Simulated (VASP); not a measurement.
BP: stress against strain

BP (zinc blende, F-43m, 11.746 Å³/atom and stress up to 0.01 GPa in the relaxed cell, cube axes along x, y and z) under an equal strain ε along x and y, with z held. PBE in VASP (plane waves, PAW), 600 eV, 12×12×12 Γ-centred mesh, Gaussian smearing 0.05 eV; ions are relaxed, or left where forces stay under 0.02 eV/Å, within the symmetry of each cell. Stress is positive for a compressed cell.

Here s stands for strain and y for stress xx.

```csv
strain (%),stress xx (GPa)
-1.50,6.59
-1.00,4.30
-0.50,2.11
0.00,0.00
0.50,-2.02
1.00,-3.96
1.50,-5.82
3.00,?
```

Question: Using a straight line, estimate the missing y at s = 3.00 from the other rows, showing the fit.

Answer: Means: s 0, y 0.171. About the means, the sum of products is -28.940 and the sum of squares of s is 7.0000; the slope is their ratio. Least squares gives y = 0.171 - 4.1343·s. Residuals (row less fit): 0.218, -0.005, -0.128, -0.171, -0.124, 0.003, 0.210; standard error 0.175 (degrees of freedom: 5). The slope gives the elastic constants C11 + C12 = 413 ± 7 GPa (± standard error of the fit, which holds the terms cut off). At the withheld row, y = 0.171 - 4.1343 × 3.0 = -12.232 GPa. The calculation gives -10.96 GPa, 1.272 GPa above the prediction (7.2 % of the range of y in the table). The row lies outside the fitted rows, so this is an extrapolation. From the scatter of the fitted rows alone, a prediction at this place has a standard error of 0.272 GPa, so the miss is 4.7 times that.

A polynomial of degree 2 through the 12 other runs of the series gives -10.90 there, so most of the miss is curvature that the fit leaves out. Rows are the converged runs of the series near zero and its far end, less any whose ions stayed unrelaxed beside relaxed ones; series whose fitted rows scatter by over a few per cent of the range, as at a crossing or softening among them, aren't shown in this form. Most that stay on the fit to the last digits aren't either.
